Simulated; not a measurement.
In a (5,5) gold nanotube, spin-degenerate bands cross the Fermi level 9 times between Γ and the zone edge.

All values below come from PBE (plane waves to 420 eV, PAW). Mesh 1×1×22. No spin polarisation. It repeats along c; a and b span vacuum. A hypothetical model, rolled from the flat sheet. Symmetry and one short period hold its shape; lower forms weren't sought. Values not marked SOC lack spin–orbit coupling.

What are the conductance and the two-terminal resistance of a perfect, endless piece?

Each crossing on the half of the zone with k > 0 has a partner at −k, so it gives one mode in each direction. Counting spin there are 18 modes, each carrying e²/h = 38.74 μS. G = 18 × 38.74 = 697.3 μS and R = 1/G = 1.43 kΩ, whatever the length. Scattering by phonons, roughness and contacts can only raise R.
